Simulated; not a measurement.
Start from CsSnI3 in the cubic perovskite structure (space group Pm-3m, No. 221; a = 6.2712 Å).

(Cell as relaxed with PBE.)

Levels (PAW, earlier PAW set): PBE (420 eV, no spin-orbit coupling); r2SCAN (500 eV, spin-orbit coupling left out).

Each level relaxes its own structure.

```csv
base,PBE,r2SCAN
volume per atom,49.33 Å³,48.25 Å³
lattice parameter a,6.271 Å,6.225 Å
band gap,0.45 eV,0.46 eV
```

It is then changed as follows: an isotropic linear strain of −5.83 %, atoms relaxed at fixed cell.

```tsv
quantity	PBE	r2SCAN
energy relative to the base (free energy F)	+98 meV/atom	+99 meV/atom
pressure	4.4 GPa	4.8 GPa
band gap	zero	zero
```

PBE's energy relative to the base lies 1.6 meV/atom below r2SCAN's; PBE's pressure lies 0.34 GPa below r2SCAN's; the two agree on the band gap. Neither level is exact; r2SCAN is the comparison here, not a measurement.

A case with no gap was solved on a k-mesh chosen for an insulator, which is coarse for it. With I present, leaving out spin-orbit coupling can change the band edges. Stability against distortions was not tested. The final runs are not spin-polarised. Many cubic perovskites are stable only at high temperature; tilts and polar distortions were not tested. A zero or small gap of CsSnI3 under isotropic strain −5.83 % can be the functional's error rather than a property of the material.
